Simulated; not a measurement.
Take YN in the rock salt structure (space group Fm-3m, No. 225; a = 4.856 Å) as the base. Axes: x, y, z lie along the cube axes.

All numbers come from Kohn–Sham DFT with the PBEsol functional, run with PAW and 420 eV plane waves, no spin-orbit coupling, earlier PAW set.

Base values:

Pressure: 0.00 GPa
Valence-band top at Γ: 0.00, 0.00, 0.00 eV

It is then changed as follows: the cell is stretched by 5.50 % along y with no lateral relaxation, atoms relaxed at fixed cell.

**Question.** What happens to the pressure?

**Answer.** The pressure (mean of the normal stresses, compression positive) goes from zero to -7.27 GPa.

**Question.** What happens to the energy relative to the base?

**Answer.** The energy rises by 38 meV/atom.

**Question.** Predict the new electron mass.

**Answer.** The electron mass comes out as 1.3 mₑ along k, 0.11 mₑ across (at X).

**Question.** What does the calculation give for the valence-band top at Γ after the change?

**Answer.** The valence-band top at Γ (three highest levels, from the VBM) changes from 0.00, 0.00, 0.00 eV to 0.00, 0.00, -0.20 eV.

The levels and masses belong to the bands next to the band gap. The cells carry an imposed strain or load. Effective masses come from finite differences of ±0.01 Å⁻¹. Along k means along the line from Γ to the band edge. No phonon test of stability was made.
